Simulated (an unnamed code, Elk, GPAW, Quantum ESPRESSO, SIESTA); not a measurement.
# TiAu (Pmma, 4 atoms in the cell) computed with different codes at matched settings

Self-consistent single point, at a second geometry (lattice scaled by 0.98). First geometry:

```
CELL_PARAMETERS angstrom
      4.54169     0.00000     0.00000
      0.00000     2.90820     0.00000
      0.00000     0.00000     4.86885
ATOMIC_POSITIONS crystal
  Ti 0.25000 0.00000 0.82019
  Ti 0.75000 0.00000 0.17981
  Au 0.25000 0.50000 0.32411
  Au 0.75000 0.50000 0.67589
```
Moments meant for the start (each program seeds them in its own way; μB, in the order of the atoms Ti Ti Au Au): 1.0 1.0 0.0 0.0.

Shared settings, as the unnamed code writes them: kpoints.mp_grid.grid = 5 7 4; scf.occupations.method = fermi_dirac; scf.occupations.width = 0.05 eV. Potentials and cutoffs stand in the table.

| code | model | ΔF from the first geometry (meV/atom) | pressure (GPa) | largest force (eV/Å) | size of the net moment (μB/atom) | cutoff |
|---|---|---|---|---|---|---|
| GPAW | PBEsol, GPAW PAW datasets PBEsol (made by gpaw-setup) | 57.3 | 15.91 | 0.244 | 0.27 | 800 eV |
| Elk | PBEsol, all-electron FP-LAPW, Elk's shipped species files, APW+lo basis with extra local orbitals | 44.7 | – | – | 0.24 | rgkmax 8 |
| Quantum ESPRESSO | PBEsol, GBRV 1.5 ultrasoft (PBESOL) pseudopotentials | 44.9 | 13.89 | 0.166 | 0.26 | 50 Ry |
| unnamed code | PBEsol, PAW files made with PBE | 46.3 | 14.13 | 0.170 | 0.26 | default |
| SIESTA | GGA PBEsol, numerical atomic orbitals DZP, PseudoDojo PBEsol standard norm-conserving potentials (rewritten from UPF to PSML) | 34.9 | 12.39 | 0.286 | 0.28 | grid 350 Ry |

Size of the force on each atom (eV/Å): Sizes of forces hide their directions.

```tsv
code	Ti1	Ti2	Au3	Au4
GPAW	0.048	0.048	0.244	0.244
Quantum ESPRESSO	0.076	0.076	0.166	0.166
unnamed code	0.067	0.067	0.170	0.170
SIESTA	0.048	0.048	0.286	0.286
```

A dash marks a value that a program does not give, or that is left out as unsure.

On the unnamed code's run: spin-orbit coupling is off. The magnetic order is the one reached from the typed start; others were not searched systematically.

The spread over the programs that give each value: ΔF from the first geometry within 22.4 meV/atom; pressure within 3.52 GPa; largest force within 0.120 eV/Å; size of the net moment within 0.04 μB/atom.

SIESTA uses small atom-centred bases, whose incompleteness enters pressures, forces and empty levels differently from a plane-wave cutoff. Elk treats all electrons, but the usual bases taken here (sphere radii, linearisation, local orbitals, empty states) were not tested for convergence, so the values are no reference for the others. The unnamed code's pressure is given at a fixed set of plane waves, as the other plane-wave codes print theirs; with its correction for the finite basis it is 14.19 GPa. In the pressure, GPAW (by 1.78) and SIESTA (by 1.75) lie more than 1 GPa from the median of the plane-wave programs. In the force vectors, SIESTA (by 0.116) lies more than 0.08 eV/Å from the median of the plane-wave programs.

The starting cell comes from a database of computed structures (which also holds hypothetical and non-ambient phases and stackings), without a prior relaxation at this level. Its lattice was rescaled by a random factor within 2.5 % of one. For this run, on top of that: lattice scaled by 0.98.

Left out of this page: FLEUR (with a known weakness of the program).

Keys are those of the unnamed code.
